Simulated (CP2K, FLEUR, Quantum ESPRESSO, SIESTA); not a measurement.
## One structure in several programs: RuAl (P1, 2 atoms in the cell)

Self-consistent single point, at a second geometry (atoms moved at random). First geometry:

```
RuAl
1.0
    2.99150     0.00000     0.00000
    0.00000     2.99150     0.00000
    0.00000     0.00000     2.99150
Al Ru
1 1
Cartesian
  1.49575   1.49575   1.49575
  0.00000   0.00000   0.00000
```

Second geometry:
```yaml
crystal:
  lattice:
    - [2.99150, 0.00000, 0.00000]
    - [0.00000, 2.99150, 0.00000]
    - [0.00000, 0.00000, 2.99150]
  atoms:
    - { symbol: Al, position: [0.48784, 0.51099, 0.49989] }
    - { symbol: Ru, position: [0.01216, 0.98901, 0.00011] }
```

Shared settings, as Quantum ESPRESSO writes them: occupations = smearing; smearing = gauss; degauss = 0.019992 Ry; K_POINTS = automatic 9 9 9 0 0 0. Potentials and cutoffs stand in the table.

```json
[
 {"code": "FLEUR", "model": "PBE, all-electron FLAPW (FLEUR), scalar-relativistic valence", "ΔF from the first geometry (meV/atom)": "–", "pressure (GPa)": "–", "largest force (eV/Å)": "0.800", "cutoff": "Kmax 4.5 1/bohr"},
 {"code": "Quantum ESPRESSO", "model": "PBE, SSSP 1.1.2 efficiency (PBE) pseudopotentials", "ΔF from the first geometry (meV/atom)": "18.8", "pressure (GPa)": "3.21", "largest force (eV/Å)": "0.771", "cutoff": "60 Ry"},
 {"code": "SIESTA", "model": "GGA PBE, numerical atomic orbitals TZP, PseudoDojo PBE standard norm-conserving potentials (rewritten from UPF to PSML)", "ΔF from the first geometry (meV/atom)": "19.3", "pressure (GPa)": "2.13", "largest force (eV/Å)": "0.793", "cutoff": "grid 300 Ry"},
 {"code": "CP2K", "model": "PBE, GPW, DZVP-MOLOPT-SR-GTH basis, GTH-PBE potentials (GTH_POTENTIALS)", "ΔF from the first geometry (meV/atom)": "19.2", "pressure (GPa)": "3.27", "largest force (eV/Å)": "0.787", "cutoff": "grid 500 Ry"}
]
```

Size of the force on each atom (eV/Å): Sizes of forces hide their directions.

```json
[
 {"code": "FLEUR", "Al1": "0.800", "Ru2": "0.785"},
 {"code": "Quantum ESPRESSO", "Al1": "0.771", "Ru2": "0.771"},
 {"code": "SIESTA", "Al1": "0.791", "Ru2": "0.793"},
 {"code": "CP2K", "Al1": "0.786", "Ru2": "0.787"}
]
```

A dash marks a value that a program does not give, or that is left out as unsure.

On FLEUR's run: spin polarisation is off.

The spread over the programs that give each value: ΔF from the first geometry within 0.5 meV/atom; pressure within 1.14 GPa; largest force within 0.029 eV/Å.

SIESTA and CP2K use small atom-centred bases, whose incompleteness enters pressures, forces and empty levels differently from a plane-wave cutoff. FLEUR treats all electrons, but the usual bases taken here (sphere radii, linearisation, local orbitals, empty states) were not tested for convergence, so the values are no reference for the others.

The starting cell has typed, rounded lattice constants, without a prior relaxation at this level. Its lattice was rescaled by a random factor within 2.5 % of one. For this run, on top of that: atoms moved at random.

Left out of this page: ABINIT (with a known weakness of the program); GPAW (unsound by tests on forces, stress, charge or solver warnings); Elk (not drawn, or without a comparable value).
